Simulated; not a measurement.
Consider N vacancy in MoN (P-6m2), neutral cell. The step: a nearby N atom hops onto the vacant site; the atom moves 2.72 Å along (0.00, 0.00, -0.96) of the unit cell; the moving atom starts with neighbours 3 Mo at 2.15, 3 Mo at 2.22 Å and ends with 3 Mo at 2.15, 3 Mo at 2.22 Å. DFT values are from the program (plane-wave PAW, 420 eV unless said) in a cell of 54 host sites, spin-restricted, static, with no finite-size correction. The host's phase is taken as given; its stability against other phases was not computed. Forms of the defect that were not tried may lie lower. For the PBE band: the saddle point's order was not checked, and it lies on a symmetry element of the cell, where a band can be held.

| Level | Forward barrier (eV) | Cost of the band or of the saddle's single point |
|---|---|---|
| CHGNet universal potential (has no charge state), its own band | 1.37 | - |
| PBE, a 2×2×2 k-point mesh shifted by half a step along c, band relaxed | 2.11 | about 26 core-minutes (a rough figure) |
| PBE, a 4×4×4 k-point mesh shifted by half a step along c, same geometries | 2.11 | very roughly 8 core-minutes |
| r2SCAN at 500 eV, a 2×2×2 k-point mesh shifted by half a step along c, same geometries | ? | around 2.6 core-minutes (rough) |

Task: What belongs in the gaps?

Result: 
- r2SCAN at 500 eV, a 2×2×2 k-point mesh shifted by half a step along c, same geometries, Forward barrier (eV): 2.02

The program is an electronic-structure code.
